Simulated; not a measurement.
## How far PBE and r2SCAN part for MgSe, tensor shear ε_yz = −3.66 %

Base system: MgSe in the rock salt structure (space group Fm-3m, No. 225; a = 5.508 Å). Axes: x, y, z lie along the cube axes.

(Cell as relaxed with PBE.)

Levels (PAW, earlier PAW set): PBE (420 eV, scalar-relativistic without spin-orbit coupling); r2SCAN (500 eV, no SOC).

Each level relaxes its own structure.

```csv
base,PBE,r2SCAN
volume per atom,20.89 Å³,20.50 Å³
lattice parameter a,550.8 pm,547.3 pm
band gap,1.77 eV,2.48 eV
```

It is then changed as follows: tensor shear ε_yz = −3.66 % (engineering shear γ = -0.0732), atoms relaxed at fixed cell.

| quantity | PBE | r2SCAN |
|---|---|---|
| energy relative to the base (free energy F) | +15 meV/atom | +17 meV/atom |
| pressure (mean of the normal stresses, compression positive) | 0.09 GPa | 0.11 GPa |
| shift of the gap caused by the change | -0.49 eV | -0.54 eV |
| band gap | 1.28 eV | 1.95 eV |

PBE's energy relative to the base lies 1.8 meV/atom below r2SCAN's; PBE's shift of the gap caused by the change lies 0.05 eV above r2SCAN's; PBE's band gap lies 0.67 eV below r2SCAN's. Neither level is exact; r2SCAN is the comparison here, not a measurement.

The cells carry an imposed strain or load. Whether these cells are dynamically stable was not tested.
